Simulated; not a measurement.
GaSe (P-6m2, No. 187), treated with r²SCAN0 (PAW).

Run with plane-wave cutoff 520 eV, 9×9×2 k mesh (along the axes of the cell as run), Fermi–Dirac smearing 0.01 eV, scalar-relativistic PAW data made under PBE.

Cell (relaxed with PBEsol):

```
CELL_PARAMETERS angstrom
      3.74687     0.00000     0.00000
     -1.87343     3.24488     0.00000
      0.00000     0.00000    16.34031
ATOMIC_POSITIONS crystal
  Ga 0.00000 0.00000 0.07443
  Ga 0.00000 0.00000 0.92557
  Ga 0.66667 0.33333 0.42557
  Ga 0.66667 0.33333 0.57443
  Se 0.66667 0.33333 0.85385
  Se 0.66667 0.33333 0.14615
  Se 0.33333 0.66667 0.64616
  Se 0.33333 0.66667 0.35384
```

Task: Predict the band gap.

Result: 
* **band gap**: 2.94 eV (on the SCF k mesh)

Note: the cell comes from a level without a dispersion term, which matters for the spacing of layers, chains or molecules; cell and atoms aren't relaxed at this level (largest force component 0.28 eV/Å, pressure -0.4 GPa); the cell has widely spaced layers and the level no dispersion term, so their spacing and the moduli can rest on weak binding.

Spin–orbit coupling is not included.

Cost on a shared machine: roughly 30 core-minutes.
